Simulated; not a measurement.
Consider a 32-atom cell of (Ga,Zn)(As,Se) started in the zinc blende structure, site fractions Ga 0.750, Zn 0.250, As 0.750, Se 0.250, short-range order -0.06 among the nearest mixed sites of the first mixed sublattice (0 is random, a negative value favours unlike neighbours), space group P1 at the end. Its start:

```
CELL_PARAMETERS angstrom
     -5.75636     5.75486     5.75590
      5.75497    -5.75746     5.75711
      5.75607     5.75717    -5.75850
ATOMIC_POSITIONS crystal
  Ga 0.99711 0.24260 0.73782
  Zn 0.99958 0.50459 0.50040
  Ga 0.00135 0.74653 0.24518
  Ga 0.25724 0.99383 0.74933
  Zn 0.99719 0.99796 0.00961
  Ga 0.25616 0.25586 0.50579
  Ga 0.24949 0.49929 0.26195
  Zn 0.49918 0.75014 0.75448
  Ga 0.23593 0.75298 0.98734
  Ga 0.49195 0.99024 0.49957
  Ga 0.50407 0.26998 0.25746
  Zn 0.74727 0.51127 0.74959
  Ga 0.51109 0.49856 0.99362
  Ga 0.73932 0.73480 0.48770
  Ga 0.76351 0.00166 0.24714
  Ga 0.75256 0.24664 0.01304
  Se 0.24646 0.49708 0.99904
  As 0.24984 0.74682 0.74893
  As 0.24879 0.00206 0.49973
  As 0.49699 0.24857 0.99897
  As 0.24765 0.24749 0.24616
  As 0.49991 0.50154 0.74889
  As 0.50303 0.75078 0.50342
  As 0.74840 0.99776 0.99588
  Se 0.50062 0.99986 0.25172
  Se 0.75272 0.25006 0.75010
  As 0.75420 0.50009 0.50412
  As 0.99819 0.74915 0.99917
  As 0.74963 0.75182 0.25139
  Se 0.00100 0.00473 0.75332
  As 0.99970 0.25445 0.49905
  As 0.99986 0.50081 0.25008
```

The mixing enthalpy is taken against the end members in the zinc blende type, relaxed in the same cell and mesh.

The numbers are results of PBE (plane waves to 420 eV, PAW), not measurements. No spin–orbit coupling; PBE gaps are too small against experiment. Its k-point mesh 3×3×3, Fermi–Dirac width 0.01 eV.

| end member | weight | volume per atom (Å³) | PBE gap (eV) |
|---|---|---|---|
| GaAs | 0.750 | 23.70 | 0.16 |
| ZnSe | 0.250 | 23.56 | 1.15 |

Problem. Predict the alloy's volume, bond lengths, mixing enthalpy and gap.

Solution. 
- volume per atom: 23.98 Å³
- As–Ga bonds (within 1.22 times the sum of covalent radii): 2.470 Å on average, from 2.418 to 2.530 (34)
- Ga–Se bonds (within 1.22 times the sum of covalent radii): 2.595 Å on average, from 2.493 to 2.653 (14)
- As–Zn bonds (within 1.22 times the sum of covalent radii): 2.459 Å on average, from 2.437 to 2.514 (14)
- Se–Zn bonds (within 1.22 times the sum of covalent radii): 2.629 Å on average, from 2.616 to 2.641 (2)
- mixing enthalpy per site of the first mixed sublattice: 139 meV
- departure of the mean lattice parameter from Vegard's line: +0.4 %
- PBE gap over the mesh and listed points off it: closed or nearly so
